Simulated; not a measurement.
**TiSi2 (Fddd): the defect Ge on the Si site (Ge_Si)**

Level of theory: PBE, PAW (plane waves to 420 eV). Details: 48-site cell; 4×5×4 shifted k-points; start: the Si site; no Hubbard U; the relaxation kept the symmetry of the starting site; flagged in the runs: a host that isn't quite at rest in this cell.

The four nearest neighbours after relaxation, in Å: of the Ge atom: Ti 2.57, Ti 2.57, Si 2.58, Si 2.58. More Si and Ti neighbours follow from 2.74 Å on.

```csv
charge,moment (μB),largest move off a lattice site (Å)
0,not spin-polarised,0.05
```

Flagged in the runs: a host that isn't quite at rest in this cell.

All states together cost roughly 25 core-minutes.
